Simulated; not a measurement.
A dielectric-response calculation of CdHClO (P6_3mc, 8 atoms in the cell) with the program.

Method of the run: LDA (PW92), default PAW files made with PBE (plane waves).

```xyz
8
Lattice="3.7536 0.0000 0.0000 -1.8768 3.2507 0.0000 0.0000 0.0000 10.4716" Properties=species:S:1:pos:R:3 pbc="T T T"
Cd     1.8768     1.0836     5.1540
Cd     0.0000     2.1672    10.3899
H      0.0000     0.0000     3.3344
H      0.0000     0.0000     8.5702
Cl     1.8768     1.0836     1.6309
Cl     0.0000     2.1672     6.8667
O      0.0000     0.0000     4.3273
O      0.0000     0.0000     9.5631
```

Reference input (self-consistent single point, DFT, LDA (PW92), plane waves, default PAW files made with PBE): basis.ecutwfc = 420 eV; kpoints.mp_grid.grid = 8 8 3; hamiltonian.xc = lda; hamiltonian.pseudopotentials = {kind: paw} (the program's default PAW files); scf.occupations.method = fixed. This run's input differs from it in these lines:

Input:
```diff
@@ -18,3 +18,3 @@
   mp_grid:
-    grid: [8, 8, 3]
+    grid: [6, 6, 2]
 hamiltonian:
@@ -26,6 +26,3 @@
     method: fixed
-output:
-  forces: true
-  eigenvalues: true
-  stress: true
+dielectric: {}
```

Output, abridged:

```
SCF iter   1: F=—  HF=-19469.163017 eV  |F-HF|=—  |Δ(HF+E_count)|=         —  Δρ=1.20e-2  dr2=1.71e-1  ethr=1.77e-3  ⟨swp⟩=5.0  Hψ=3526  notcnv=0  defer=156
all-band conjugate gradients solve this SCF's bands
preconditioner: auto → Resta (q_TF=auto, 2.456 Å⁻¹)
SCF iter   2: F=—  HF=-19469.116617 eV  |F-HF|=—  |Δ(HF+E_count)|=   4.64e-2  Δρ=4.78e-3  dr2=2.39e-2  ethr=2.52e-4  ⟨swp⟩=2.1  Hψ=1709  notcnv=0  defer=156
   [... lines left out ...]
SCF iter   7: F=—  HF=-19469.109210 eV  |F-HF|=—  |Δ(HF+E_count)|=   2.39e-5  Δρ=1.16e-5  dr2=2.52e-7  ethr=6.61e-9  ⟨swp⟩=2.6  Hψ=1583  notcnv=0  defer=88
SCF iter   8: F=—  HF=-19469.109210 eV  |F-HF|=—  |Δ(HF+E_count)|=   1.93e-7  Δρ=2.70e-6  dr2=1.14e-8  ethr=3.70e-10  ⟨swp⟩=2.0  Hψ=1325  notcnv=0  defer=88
SCF iter   9: F=—  HF=-19469.109210 eV  |F-HF|=—  |Δ(HF+E_count)|=   4.99e-9  Δρ=7.44e-7  dr2=8.40e-10  ethr=1.67e-11  ⟨swp⟩=2.4  Hψ=1673  notcnv=0  defer=88
SCF iter  10: F=-19469.109210 eV  HF=-19469.109210 eV  |F-HF|=1.09e-11  |Δ(HF+E_count)|=  2.26e-10  Δρ=1.63e-7  dr2=3.76e-11  ethr=1.00e-12  ⟨swp⟩=9.1  Hψ=4214  notcnv=0
SCF 1 converged in 10 iterations: F = -19469.109210 eV  dr2 = 3.76e-11
DFPT response loops at Γ: preconditioner auto → Resta (q_TF=auto, 2.456 Å⁻¹)  ε∞=5.3 (no band partly filled) …
── the response to a field inside a basis, on 6×6×2 k-points: an SCF that follows is theirs, and a resumed run solves both again ──
Crystal: 8 atoms, lattice volume = 127.775 Å³
Bands: 35, of which v1, the nominal top of the filled ones, is band 34 counted from 1 (33 counted from 0)
k-points: 12 of 72 (irreducible under 4 space group operations, time reversal used)
Initial density: handed on by an earlier stage of this run
   [... lines left out ...]
Free energy (F): -19469.109210 eV
Fermi energy:    4.142125 eV
   [... lines left out ...]
         0.00000    0.00000   -1.50249
    site 7:
        -1.63148   -0.00000    0.00000
        -0.00000   -1.63148   -0.00000
         0.00000   -0.00000   -1.50249
  Z* charge neutrality: 1.886e-2 e pre-enforcement
  solved inside a basis spanned on kpoints, on 6×6×2 k-points, its susceptibility summed on 12×12×4: ε∞ is read to err by 1.3e-2, Z* by 2.6e-2 e (field_mesh …
```

The first SCF converged in 10 iterations; the run took 15 in all, over two SCFs.

Summary of the result:
- Free energy E − TS (on the zero of these files): -19469.1092 eV
- Top of the valence band (on the code's own zero): 4.14 eV
- Gap on the k-point mesh: 2.11 eV
- ε∞ at this k-point mesh, which may be far from converged in small-gap cells (xx, yy, zz): 3.90, 3.90, 3.46
- Born charges at this mesh (mean of the diagonal, e): Cd 2.40, Cd 2.40, H 0.45, H 0.45, Cl -1.27, Cl -1.27, O -1.59, O -1.59

The starting cell comes from a database of computed structures (which also holds hypothetical and non-ambient phases and stackings), without a prior relaxation at this level. Its lattice was rescaled by up to half a per cent.

Cost on one core of a shared machine: roughly 2 min.
